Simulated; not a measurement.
**CaO, response to strain**

Consider CaO in the rock salt structure (space group Fm-3m, No. 225; a = 4.831 Å). Axes: x, y, z lie along the cube axes.

Strains are applied to the cell and any free atomic positions relax; under biaxial strain the out-of-plane vector relaxes too.

Computed with DFT with PBE, PAW potentials and a 420 eV plane-wave cutoff, scalar-relativistic without spin-orbit coupling.

Notes on the quantities. energy relative to the base: free energy F.

```json
[
 {"biaxial strain, plane normal [111], relaxed out of plane (%)": "0", "energy relative to the base (meV/atom)": "0.0"},
 {"biaxial strain, plane normal [111], relaxed out of plane (%)": "0.42", "energy relative to the base (meV/atom)": "?"},
 {"biaxial strain, plane normal [111], relaxed out of plane (%)": "0.83", "energy relative to the base (meV/atom)": "1.4"},
 {"biaxial strain, plane normal [111], relaxed out of plane (%)": "1.25", "energy relative to the base (meV/atom)": "3.1"},
 {"biaxial strain, plane normal [111], relaxed out of plane (%)": "1.67", "energy relative to the base (meV/atom)": "5.5"},
 {"biaxial strain, plane normal [111], relaxed out of plane (%)": "2.08", "energy relative to the base (meV/atom)": "8.5"},
 {"biaxial strain, plane normal [111], relaxed out of plane (%)": "2.5", "energy relative to the base (meV/atom)": "12.1"}
]
```

**Question.** Fit ΔE = Aε² + Bε³ (ε in %) to the rows shown and predict the withheld row.

**Answer.** Least squares on the printed values gives A = 2.06 and B = -0.047 meV/atom (largest residual 0.0 meV/atom); this predicts 0.4 meV/atom, and the run gives 0.4 meV/atom, in agreement.

Whether these cells are dynamically stable was not tested.
